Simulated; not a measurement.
Structures of equal composition on the (110) surface of silicon: C on one of 2 surface atoms, no caps; C on one of 2 atoms under the surface, no caps. In each, the C atom takes the place of a Si atom. The slabs share one bottom face, and each structure is named by its start. These are constructed structures in small cells; real faces may alloy, dewet or reconstruct in larger ones, and not all known structures of the face are among them. Slabs of about 16 Å, Fermi-Dirac smearing of 0.025 eV. Bottom of the slabs: built like the top, H on every dangling bond, free. Relaxed from the named starts with such symmetry as they have, on meshes of like density; energies extrapolated to zero smearing; all runs without spin polarisation; no spin-orbit coupling, no U.

Computed with PBE (plane waves to 420 eV, PAW).

Order them by energy per 1x1 cell (lowest first) at the level PBE.

C on one of 2 atoms under the surface, no caps (0.000 eV (1 C–Si, 1 Si–Si bonds formed; like top atoms buckled by 0.7 Å), no gap on the mesh), C on one of 2 surface atoms, no caps (0.021 eV (1 C–Si bonds formed), a narrow gap of 0.18 eV by band count). This is nearly a tie, and spin polarisation, which was not tried, could turn the order.
